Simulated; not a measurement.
Hypothetical CsCl type NbP: thickness series

Take NbP in the CsCl type structure (space group Pm-3m, No. 221; a = 3.110 Å; a hypothetical phase, not in the database extracts checked) as the base. Axes: x, y, z lie along the cube axes.

Free-standing slabs (2 atom(s) a layer) normal to [110] with 15 Å of vacuum; in-plane cell held at bulk.

Level of theory: PBE, PAW, 420 eV (no spin-orbit coupling).

Notes on the quantities. excess energy per area of both faces: slab less bulk energy over the cell's area: twice a surface energy; uncertain by up to 0.2 J/m²; layer's space group: with vacuum.

| case | excess energy per area of both faces | thickness between the outermost nuclei | layer's space group | shortest interatomic distance |
|---|---|---|---|---|
| base | – | – | – | 2.693 Å |
| 1 layer | – | – | Pmmm (No. 47) | 2.693 Å |
| 2 layers | 1.71 J/m² | 2.26 Å | Pmma (No. 51) | 2.537 Å |
| 3 layers | 2.6 J/m² | 4.48 Å | Pmmm (No. 47) | 2.552 Å |
| 4 layers | 2.2 J/m² | 6.68 Å | Pmma (No. 51) | 2.523 Å |
| 5 layers | 2.4 J/m² | 8.86 Å | Pmmm (No. 47) | 2.545 Å |
| 6 layers | 2.3 J/m² | 11.12 Å | Pmma (No. 51) | 2.537 Å |
| 7 layers | 2.3 J/m² | 13.29 Å | Pmmm (No. 47) | 2.542 Å |

Slab and bulk use different k-meshes, which limits the precision of the excess energy. Stability against distortions was not tested. All final runs are without spin polarisation.
